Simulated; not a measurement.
Consider MgSe in the rock salt structure (space group Fm-3m, No. 225; a = 5.472 Å). Axes: x, y, z lie along the cube axes.

Calculations: r2SCAN, PAW, 500 eV (no SOC).

A first run, uniaxial strain ε_zz = +0.85 %, gives secant values C11 ≈ 120 GPa and C12 ≈ 36 GPa from its stress. A second run applies isotropic strain −1.32 %.

Q: What does linear elasticity predict for the bulk modulus −ΔP/(ΔV/V₀) in the second run, and what does the run give?

A: Linear elasticity: (C11 + 2 C12)/3 = 64 GPa. The run gives 73 GPa; any difference comes from nonlinear terms at these strains and numerical noise.

No phonon test of stability was made.
